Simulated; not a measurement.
Effective masses and thermopower of a hypothetical litharge-type SnSe monolayer (not the known puckered, GeS-type layer)

Here is the system:

```yaml
crystal:
  lattice:
    - [5.18429, 0.00000, 0.00000]
    - [0.00000, 5.08264, 0.00000]
    - [0.00000, 0.00000, 18.79633]
  atoms:
    - { symbol: Sn, position: [0.50000, 0.00000, 0.56320] }
    - { symbol: Sn, position: [0.00000, 0.50000, 0.43680] }
    - { symbol: Se, position: [0.00000, 0.00000, 0.50214] }
    - { symbol: Se, position: [0.50000, 0.50000, 0.49786] }
```

Method: PBEsol, rigid bands (plane waves, PAW, scalar-relativistic). Condition of this run: uniaxial strain xx +2 %, other axes clamped. Cell: cell and atoms relaxed with PBEsol, then loaded as said.

The band gap is 1.07 eV and the electron conductivity mass (300 K, dilute) is 0.57 (x), 1.10 (y) mₑ. The effective density of states N_c (300 K) is 5.3e13 cm⁻² and the Seebeck coefficient, n-type 1.9e12 cm⁻², 300 K is -447 μV/K (mean of x and y).

Rigid bands; masses and Seebeck coefficients take one relaxation time τ for all states and one kind of carrier; polarons and phonon drag are left out. Spin-orbit coupling is left out.
